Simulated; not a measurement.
Starting structure for a constructed model of the (111)A surface of zinc-blende AlP, from a spin-polarised start, Al-terminated, 2x2 P adatom at T1 (bottom of the slab: 3 H on 4 bottom sites).

```yaml
crystal:
  lattice:
    - [7.78987, 0.00000, 0.00000]
    - [-3.89494, 6.74623, 0.00000]
    - [0.00000, 0.00000, 33.50000]
  atoms:
    - { symbol: P, position: [0.00000, 0.00000, 0.28424] }
    - { symbol: P, position: [0.50000, 0.00000, 0.28424] }
    - { symbol: P, position: [0.00000, 0.50000, 0.28424] }
    - { symbol: P, position: [0.50000, 0.50000, 0.28424] }
    - { symbol: Al, position: [0.33333, 0.16667, 0.30797] }
    - { symbol: Al, position: [0.83333, 0.16667, 0.30797] }
    - { symbol: Al, position: [0.33333, 0.66667, 0.30797] }
    - { symbol: Al, position: [0.83333, 0.66667, 0.30797] }
    - { symbol: P, position: [0.33333, 0.16667, 0.37917] }
    - { symbol: P, position: [0.83333, 0.16667, 0.37917] }
    - { symbol: P, position: [0.33333, 0.66667, 0.37917] }
    - { symbol: P, position: [0.83333, 0.66667, 0.37917] }
    - { symbol: Al, position: [0.16667, 0.33333, 0.40291] }
    - { symbol: Al, position: [0.66667, 0.33333, 0.40291] }
    - { symbol: Al, position: [0.16667, 0.83333, 0.40291] }
    - { symbol: Al, position: [0.66667, 0.83333, 0.40291] }
    - { symbol: P, position: [0.16667, 0.33333, 0.47410] }
    - { symbol: P, position: [0.66667, 0.33333, 0.47410] }
    - { symbol: P, position: [0.16667, 0.83333, 0.47410] }
    - { symbol: P, position: [0.66667, 0.83333, 0.47410] }
    - { symbol: Al, position: [0.00000, 0.00000, 0.49784] }
    - { symbol: Al, position: [0.50000, 0.00000, 0.49784] }
    - { symbol: Al, position: [0.00000, 0.50000, 0.49784] }
    - { symbol: Al, position: [0.50000, 0.50000, 0.49784] }
    - { symbol: P, position: [0.00000, 0.00000, 0.56904] }
    - { symbol: P, position: [0.50000, 0.00000, 0.56904] }
    - { symbol: P, position: [0.00000, 0.50000, 0.56904] }
    - { symbol: P, position: [0.50000, 0.50000, 0.56904] }
    - { symbol: Al, position: [0.33333, 0.16667, 0.59277] }
    - { symbol: Al, position: [0.83333, 0.16667, 0.59277] }
    - { symbol: Al, position: [0.33333, 0.66667, 0.59277] }
    - { symbol: Al, position: [0.83333, 0.66667, 0.59277] }
    - { symbol: P, position: [0.33333, 0.16667, 0.66397] }
    - { symbol: P, position: [0.83333, 0.16667, 0.66397] }
    - { symbol: P, position: [0.33333, 0.66667, 0.66397] }
    - { symbol: P, position: [0.83333, 0.66667, 0.66397] }
    - { symbol: Al, position: [0.16667, 0.33333, 0.68770] }
    - { symbol: Al, position: [0.66667, 0.33333, 0.68770] }
    - { symbol: Al, position: [0.16667, 0.83333, 0.68770] }
    - { symbol: Al, position: [0.66667, 0.83333, 0.68770] }
    - { symbol: H, position: [0.00000, 0.00000, 0.24126] }
    - { symbol: H, position: [0.50000, 0.00000, 0.24126] }
    - { symbol: H, position: [0.00000, 0.50000, 0.24126] }
    - { symbol: P, position: [0.16667, 0.33333, 0.75874] }
```

Level of theory: PBE (plane waves to 420 eV, PAW).

Set-up: 44 atoms, 17.3 Å thick at the start with caps and adatoms; mesh 3x3x1; 0.025 eV smearing; dipole correction on; 8 atoms held, the rest relaxed; symmetry of the start imposed; spin-polarised from one start with parallel moments (other orders not tried), no spin-orbit, no U. Held atoms (counted from 1): 9, 10, 11, 12, 13, 14, 15, 16.

Task: Which atoms move most when this structure relaxes, how far, and what energy is gained?

Result: the energy falls by 3.43 eV; 2 Al–P bonds formed. In PBE it lies 0.04 eV a 1x1 cell over the lowest computed structure of the same composition (2x2 P adatom at H3). Moves over a fifth of the largest (Å, atoms counted from 1):

```json
[
 {"atom": "P44", "Δx": "-1.94", "Δy": "-1.12", "Δz": "-0.62"},
 {"atom": "P34", "Δx": "0.01", "Δy": "0.00", "Δz": "-0.63"},
 {"atom": "Al30", "Δx": "0.01", "Δy": "0.00", "Δz": "-0.49"}
]
```

Path of the relaxation:

| step | E − E_final (eV) |
|---|---|
| 1 | 3.431 |
| 5 | 2.784 |
| 9 | 2.594 |
| 13 | 2.546 |
| 16 | 2.438 |
| 20 | 1.540 |
| 24 | 0.096 |
| 28 | 0.000 |
